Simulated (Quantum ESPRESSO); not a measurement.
Output of a Quantum ESPRESSO run (abridged):

```
     file Mg.pbe-n-kjpaw_psl.0.3.0.UPF: wavefunction(s)  3S renormalized
     file Cd.pbe-dn-rrkjus_psl.0.3.1.UPF: wavefunction(s)  4D renormalized

     Message from routine setup:
     using ibrav=0 with symmetry is DISCOURAGED, use correct ibrav instead
     G-vector sticks info
     --------------------
     sticks:   dense  smooth     PW     G-vecs:    dense   smooth      PW
     Sum        6831    3419    967               291621   103123   15441

     bravais-lattice index     =            0
     lattice parameter (alat)  =      19.7336  a.u.
     unit-cell volume          =    2527.1668 (a.u.)^3
     number of atoms/cell      =           16
     number of atomic types    =            3
     number of electrons       =        55.00
     number of Kohn-Sham states=           34
     kinetic-energy cutoff     =      45.0000  Ry
     charge density cutoff     =     360.0000  Ry
     scf convergence threshold =      1.0E-10
     mixing beta               =       0.7000
     number of iterations used =            8  plain     mixing
     Exchange-correlation= PBESOL
                           (   1   4  10   8   0   0   0)

     crystal axes: (cart. coord. in units of alat)
               a(1) = (   1.000000   0.000000   0.000000 )
               a(2) = (   0.000000   0.312878   0.525543 )
               a(3) = (   0.000000  -0.312878   0.525543 )

     reciprocal axes: (cart. coord. in units 2 pi/alat)
               b(1) = (  1.000000  0.000000 -0.000000 )
               b(2) = ( -0.000000  1.598066  0.951396 )
               b(3) = (  0.000000 -1.598066  0.951396 )

     ./Mg.pbe-n-kjpaw_psl.0.3.0.UPF
     Pseudo is Projector augmented-wave + core cor, Zval =  2.0
     Shape of augmentation charge: PSQ
     Using radial grid of 1129 points,  4 beta functions with:
     Q(r) pseudized with 0 coefficients

     ./Cd.pbe-dn-rrkjus_psl.0.3.1.UPF
     Pseudo is Ultrasoft + core correction, Zval = 12.0
   [... lines left out ...]
        10        Mg     tau(  10) = (   0.2463000   0.1593175   0.6121005  )
        11        Mg     tau(  11) = (   0.2491500   0.0000000   0.3500750  )
        12        Mg     tau(  12) = (   0.7508500   0.0000000   0.3500750  )
        13        Mg     tau(  13) = (   0.2440400   0.0000000   0.8785406  )
        14        Mg     tau(  14) = (   0.7559600   0.0000000   0.8785406  )
        15        Cd     tau(  15) = (   0.5000000   0.0000000   0.1770241  )
        16        Bi     tau(  16) = (   0.5000000   0.0000000   0.7006861  )

     number of k points=    18  Methfessel-Paxton smearing, width (Ry)=  0.0073
                       cart. coord. in units 2pi/alat
        k(    1) = (   0.0000000   0.0000000   0.0000000), wk =   0.0266667
        k(    2) = (   0.0000000  -0.3196133   0.1902792), wk =   0.1066667
        k(    3) = (   0.0000000  -0.6392265   0.3805584), wk =   0.1066667
   [... 15 lines left out ...]

     Dense  grid:   291621 G-vectors     FFT dimensions: ( 120,  75,  75)

     Smooth grid:   103123 G-vectors     FFT dimensions: (  90,  54,  54)

     Initial potential from superposition of free atoms

     starting charge      53.9821, renormalised to      55.0000

     negative rho (up, down):  4.052E-02 0.000E+00
     Self-consistent Calculation

     iteration #  1     ecut=    45.00 Ry     beta= 0.70
     Davidson diagonalization with overlap
     ethr =  1.00E-02,  avg # of iterations =  2.1

     negative rho (up, down):  4.206E-02 0.000E+00

     total energy              =    -764.28685587 Ry
     estimated scf accuracy    <       1.39489445 Ry

     iteration #  2     ecut=    45.00 Ry     beta= 0.70
     Davidson diagonalization with overlap
     ethr =  2.54E-03,  avg # of iterations =  7.9

     negative rho (up, down):  4.130E-02 0.000E+00

     total energy              =    -761.77847434 Ry
     estimated scf accuracy    <      36.80016496 Ry

     iteration #  3     ecut=    45.00 Ry     beta= 0.70
     Davidson diagonalization with overlap
     ethr =  2.54E-03,  avg # of iterations =  6.3

     negative rho (up, down):  4.150E-02 0.000E+00

     total energy              =    -765.22686932 Ry
     estimated scf accuracy    <       0.05803242 Ry

   [... 9 blocks of this kind left out ...]

     iteration # 13     ecut=    45.00 Ry     beta= 0.70
     Davidson diagonalization with overlap
     ethr =  4.17E-11,  avg # of iterations =  2.0

     negative rho (up, down):  4.215E-02 0.000E+00

     total energy              =    -765.25576741 Ry
     estimated scf accuracy    <          1.2E-09 Ry

     iteration # 14     ecut=    45.00 Ry     beta= 0.70
     Davidson diagonalization with overlap
     ethr =  2.14E-12,  avg # of iterations = 11.4

     negative rho (up, down):  4.215E-02 0.000E+00
     End of self-consistent calculation

          k = 0.0000 0.0000 0.0000 ( 12849 PWs)   bands (ev):

   -17.9313 -17.9307 -17.9209 -17.9111 -17.9099  -6.5568  -3.8565  -3.8474
    -3.8370  -3.8207  -3.7643  -1.8314  -1.0537  -0.0861   1.2383   1.3401
     2.1045   2.3395   2.4755   2.5055   2.9972   3.0163   3.0987   3.2568
     3.3773   3.5042   3.5579   3.6062   4.0838   4.1126   4.2007   4.2179
     4.4179   6.1550

          k = 0.0000-0.3196 0.1903 ( 12865 PWs)   bands (ev):

   -17.9310 -17.9306 -17.9208 -17.9111 -17.9097  -6.5087  -3.8600  -3.8461
    -3.8423  -3.8217  -3.8021  -1.7144  -0.8592  -0.4933   0.9995   1.0571
     1.7935   1.8324   2.0826   2.4386   2.5162   2.8898   3.0678   3.2064
     3.2338   3.7192   3.9308   4.5250   4.7942   4.8028   5.1263   5.4292
     5.5484   5.8913

   [... 16 blocks of this kind left out ...]

     the Fermi energy is     4.6892 ev

!    total energy              =    -765.25576741 Ry
     estimated scf accuracy    <          5.5E-11 Ry
     smearing contrib. (-TS)   =      -0.00006734 Ry
     internal energy E=F+TS    =    -765.25570007 Ry

     The total energy is F=E-TS. E is the sum of the following terms:
     one-electron contribution =    -229.33235895 Ry
     hartree contribution      =     142.33630989 Ry
     xc contribution           =    -128.78206638 Ry
     ewald contribution        =    -123.28896107 Ry
     one-center paw contrib.   =    -426.18862356 Ry

     convergence has been achieved in  14 iterations

     negative rho (up, down):  4.215E-02 0.000E+00

     Forces acting on atoms (cartesian axes, Ry/au):

     atom    1 type  1   force =     0.00000000    0.00000000    0.00019833
     atom    2 type  1   force =     0.00000000    0.00000000   -0.00208081
     atom    3 type  1   force =     0.00000000   -0.00109102   -0.00031729
     atom    4 type  1   force =     0.00000000    0.00109102   -0.00031729
     atom    5 type  1   force =     0.00000000    0.00172578   -0.00110142
     atom    6 type  1   force =     0.00000000   -0.00172578   -0.00110142
     atom    7 type  1   force =     0.00655807    0.00057778    0.00059695
     atom    8 type  1   force =    -0.00655807   -0.00057778    0.00059695
     atom    9 type  1   force =    -0.00655807    0.00057778    0.00059695
     atom   10 type  1   force =     0.00655807   -0.00057778    0.00059695
     atom   11 type  1   force =     0.00537104    0.00000000    0.00147451
     atom   12 type  1   force =    -0.00537104    0.00000000    0.00147451
     atom   13 type  1   force =     0.00521510    0.00000000   -0.00018525
     atom   14 type  1   force =    -0.00521510   -0.00000000   -0.00018525
     atom   15 type  2   force =     0.00000000    0.00000000   -0.00117921
     atom   16 type  3   force =     0.00000000    0.00000000    0.00093280

     Total force =     0.017575     Total SCF correction =     0.000007

     negative rho (up, down):  4.215E-02 0.000E+00
          total   stress  (Ry/bohr**3)                   (kbar)     P=      -12.37
  -0.00012217   0.00000000   0.00000000          -17.97        0.00        0.00
   0.00000000  -0.00007545   0.00000000            0.00      -11.10        0.00
   0.00000000   0.00000000  -0.00005467            0.00        0.00       -8.04

   JOB DONE.
```

Q: Reconstruct the input of this run.

A: Other spellings and defaults could give the same log, and not every line can be read from it. The input that was run (DFT, PBEsol, plane waves, SSSP 1.1.2 efficiency (PBE) pseudopotentials):

```fortran
&control
    calculation = 'scf'
    prefix = 'Mg14CdBi'
    outdir = './work'
    pseudo_dir = './'
    tprnfor = .true.
    tstress = .true.
/
&system
    ibrav = 0
    nat = 16
    ntyp = 3
    ecutwfc = 45
    ecutrho = 360
    occupations = 'smearing'
    smearing = 'mp'
    degauss = 0.0073499
    input_dft = 'pbesol'
/
&electrons
    conv_thr = 1.0d-10
    mixing_beta = 0.7
/
ATOMIC_SPECIES
Mg    24.3050  Mg.pbe-n-kjpaw_psl.0.3.0.UPF
Cd   112.4140  Cd.pbe-dn-rrkjus_psl.0.3.1.UPF
Bi   208.9804  Bi_pbe_v1.uspp.F.UPF
ATOMIC_POSITIONS crystal
Mg    0.0000000000    0.1659700000    0.1659700000
Mg    0.0000000000    0.6663100000    0.6663100000
Mg    0.5000000000    0.1667500000    0.6650900000
Mg    0.5000000000    0.6650900000    0.1667500000
Mg    0.0000000000    0.1661900000    0.6674300000
Mg    0.0000000000    0.6674300000    0.1661900000
Mg    0.2463000000    0.3277500000    0.8369500000
Mg    0.7537000000    0.8369500000    0.3277500000
Mg    0.7537000000    0.3277500000    0.8369500000
Mg    0.2463000000    0.8369500000    0.3277500000
Mg    0.2491500000    0.3330600000    0.3330600000
Mg    0.7508500000    0.3330600000    0.3330600000
Mg    0.2440400000    0.8358400000    0.8358400000
Mg    0.7559600000    0.8358400000    0.8358400000
Cd    0.5000000000    0.1684200000    0.1684200000
Bi    0.5000000000    0.6666300000    0.6666300000
K_POINTS automatic
3 5 5  0 0 0
CELL_PARAMETERS angstrom
  10.4425800000     0.0000000000     0.0000000000
   0.0000000000     3.2672550000     5.4880300000
   0.0000000000    -3.2672550000     5.4880300000
```

The starting cell comes from a database of computed structures (which also holds hypothetical and non-ambient phases and stackings), without a prior relaxation at this level.
